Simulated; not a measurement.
Given:

```yaml
crystal:
  lattice:
    - [-0.00285, 2.26539, 2.26932]
    - [2.26539, -0.00285, 2.26932]
    - [2.26254, 2.26254, 0.00000]
  atoms:
    - { symbol: B, position: [0.99990, 0.99990, 0.00010] }
    - { symbol: P, position: [0.25010, 0.25010, 0.24990] }
```

Level of theory: r2SCAN with spin-orbit coupling, rigid bands (plane waves, PAW). Condition of this run: uniaxial stress along [110] of 1 GPa (compression positive) (the target of the relaxation). Geometry: cell and atoms relaxed with r2SCAN, then loaded as said.

Question: Predict the hole conductivity mass (n e² τ/σ) at 300 K, by direction if it differs.

Answer: about 0.40 mₑ along each of x, y and z. It isn't isotropic, though: the stress makes holes lighter along [110] and heavier along [1-10].

Question: Predict the electron conductivity mass (n e² τ/σ) at 300 K, by direction if it differs.

Answer: 0.36 (x), 0.36 (y), 0.27 (z) mₑ.

Question: And the band gap?

Answer: 1.38 eV at this level; semilocal functionals usually fall short of the measured gap.

Rigid bands, one relaxation time for all states, no polarons.
